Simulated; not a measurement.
A structure of PtS2 on PtS2 (PtS2 octahedral (1T); facing atoms over hollows or bridges) off equilibrium:

```xyz
6
Lattice="3.5413 0.0000 0.0000 -1.7707 3.0669 0.0000 0.0000 0.0000 26.0200" Properties=species:S:1:pos:R:3 pbc="T T T"
S      1.7707     1.0223     9.0000
Pt     0.0000     0.0000    10.2300
S      0.0000     2.0446    11.4600
S      0.0000     0.0000    14.5600
Pt     0.0000     2.0446    15.7900
S      1.7707     1.0223    17.0200
```

All values below come from PBE (plane waves to 420 eV, PAW). Scalar-relativistic, without spin–orbit coupling. Its k-point mesh 9×9×1, Fermi–Dirac width 0.01 eV. A dipole correction is on.

Problem. What forces act on the atoms (eV/Å, in the order given)?

Solution. 
```csv
atom,Fx,Fy,Fz
S1,0.000,0.000,-0.244
Pt2,0.000,0.000,0.000
S3,0.000,0.000,0.125
S4,0.000,0.000,-0.125
Pt5,0.000,0.000,0.000
S6,0.000,0.000,0.244
```
